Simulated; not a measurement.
The reference is HfN in the rock salt structure (space group Fm-3m, No. 225; relaxed with 0.1 eV smearing).

```xyz
2
Lattice="0.0000 2.2741 2.2741 2.2741 0.0000 2.2741 2.2741 2.2741 0.0000" Properties=species:S:1:pos:R:3 pbc="T T T"
Hf     0.0000     0.0000     0.0000
N      2.2741     2.2741     2.2741
```

Cartesian axes are those of the cell as printed.

Computed with PBE/PAW, no spin-orbit coupling.

Before the change:

```
Quantity                        Result
-----------------------------  -------
Shortest interatomic distance  2.274 Å
```

It is then changed as follows: uniaxial strain ε_zz = −0.50 %, all other strain components held at zero; the atoms relax in the strained cell.

Q: What does the calculation give for the shortest interatomic distance and stress after the change?

A: The shortest interatomic distance falls by 0.011 Å (2.274 Å → 2.263 Å); the stress (xx, yy, zz, yz, xz, xy; compression positive) amounts to (0.6, 0.6, 2.9, 0.0, 0.0, 0.0) GPa.

Whether these cells are dynamically stable was not tested. The final runs are not spin-polarised. An odd electron count without spin: HfN.
